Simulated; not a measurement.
Lattice thermal conductivity of AgCl in the rock salt structure at 300 K from a three-phonon Boltzmann calculation with natural isotopes (plane waves, PAW). Reference run: PBEsol, third-order constants from a 54-atom supercell out to 5.8 Å, harmonic mesh 6×6×6, k mesh 6×6×6, scattering mesh 17×17×17. Unless called populations, κ holds the coherence term between modes besides the Boltzmann populations.

| run | highest ν (THz) | κ (W/m/K) |
|---|---|---|
| PBEsol, reference | 5.89 | 0.69 |
| PBE | 5.35 | 0.39 |
| r2SCAN | 5.88 | ? |

Complete the blanks.


- r2SCAN, κ (W/m/K): 0.79

The PAW data sets were generated under PBE and serve the other functionals too.

The program is a code for electronic structure.
